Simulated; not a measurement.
Starting structure for a constructed model of the (111) surface of fcc Pd, a layer of Re in place of the second plane (bottom of the slab: a bare face, its two planes held).

```yaml
crystal:
  lattice:
    - [2.78861, 0.00000, 0.00000]
    - [-1.39431, 2.41501, 0.00000]
    - [0.00000, 0.00000, 28.00000]
  atoms:
    - { symbol: Pd, position: [0.33333, 0.66667, 0.29413] }
    - { symbol: Pd, position: [0.66667, 0.33333, 0.37545] }
    - { symbol: Pd, position: [0.00000, 0.00000, 0.45677] }
    - { symbol: Pd, position: [0.33333, 0.66667, 0.53809] }
    - { symbol: Re, position: [0.66667, 0.33333, 0.62198] }
    - { symbol: Pd, position: [0.00000, 0.00000, 0.70587] }
```

Computed with PBE (plane waves to 420 eV, PAW).

Set-up: 6 atoms, 11.5 Å thick at the start; mesh 15x15x1; 0.1 eV smearing; dipole correction on; 2 atoms held, the rest relaxed; held to the start's symmetry, so lower structures may exist; no spin, no spin-orbit, no U. Held atoms (counted from 1): 1, 2.

Question: Which atoms move most when this structure relaxes, how far, and what energy is gained?

Answer: the energy falls by 0.20 eV. In PBE it lies 0.09 eV a 1x1 cell over the lowest computed structure of the same composition (a layer of Re in place of the third plane). Moves over a fifth of the largest (Å, atoms counted from 1):

```json
[
 {"atom": "Pd6", "Δx": "0.00", "Δy": "0.00", "Δz": "-0.27"},
 {"atom": "Re5", "Δx": "0.00", "Δy": "0.00", "Δz": "-0.12"}
]
```

Path of the relaxation:

```tsv
step	E − E_final (eV)	largest force component (eV/Å)
1	0.199	1.273
2	0.015	0.367
3	0.001	0.130
4	0.000	0.013
5	0.000	0.013
```
